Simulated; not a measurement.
Subject: the surface energy of the Ru(0001) slab, the mean of its two faces. Reaction: 20 Ru (hcp) → cell A.

A: a slab of Ru (hcp, P6₃/mmc) cut along (0001), 20 atoms, hexagonal cell of 5.44 Å (25.7 Å²), symmetry P-6m2, 8.5 Å thick under 16 Å of vacuum, in-plane vectors held at the crystal's; planes from bottom to top: Ru4 × 5; all atoms within 0.5 Å of the crystal's sites, so no reconstruction; spin state with PBE: run without spin.

The program with PAW potentials; structures come from PBE relaxations, nuclei static, no net charge. The program runs with its default PAW set. Other levels take these structures. The lattices are those relaxed with PBE, so at other levels the solids can be strained, which adds to the spread. Larger cells are relaxed from a start prepared with the learned potential CHGNet till forces fall under 0.03 eV/Å, which some starts already meet. A dispersion term was computed with PBE (D3(BJ)) and r2SCAN (D4) only, and is taken off here.

Measured surface energy, not of this face alone: 3.04 J/m² (estimated from liquid surface tension; average face; as tabulated in arXiv:1906.07467). It is no value for one ideal face, so it sets the scale and ranks no level.

Question: What do the levels (PBE, LDA, PBEsol, RPBE, r2SCAN) give beside the measured value?

Answer: 
```tsv
Method	computed (J/m²)	computed less measured
PBE	2.65	-0.39
LDA	3.23	0.19
PBEsol	3.06	0.02
RPBE	2.42	-0.62
r2SCAN	2.87	-0.17
```

The levels span 0.81 J/m², from RPBE (2.42) to LDA (3.23).
